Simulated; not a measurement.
Bi on the Te site in zinc-blende CdTe (start: the Te site; 64-site cell, 2×2×2 shifted sampling). Level of theory: PBE, PAW (plane waves to 420 eV). Total energies of the localised charge states, counted from that of charge 0, and their image corrections (point charge with alignment); the host's valence-band maximum lies at 6.591 eV on the cells' energy zero and its gap is 0.58 eV.

```json
[
 {"charge": "0", "moment (μB)": "1.0", "E − E(first) (eV)": "0.000", "correction (eV)": "0.000"},
 {"charge": "−1", "moment (μB)": "not spin-polarised", "E − E(first) (eV)": "6.781", "correction (eV)": "0.099"}
]
```

Question: Derive the transition levels above the valence-band maximum and say which of them are thermodynamic.

Answer: A level is the Fermi energy at which two charges have equal formation energy: ε(q/q′) = [E(q′) + corr(q′) − E(q) − corr(q)] / (q − q′) − E_VBM.
ε(0/−1) = [(6.781 + 0.099) − (0.000 + 0.000)] / 1 − 6.591 = 0.29 eV
Thermodynamic levels at least 0.1 eV inside the gap: (0/−1) at 0.29 eV. They hold to tenths of an eV in this cell. Charges with a result: +1, 0, −1. Others weren't obtained, and one of them could lie lower, also by skipping a charge. At charge +1 the carrier sat in host band states, shallow at most.
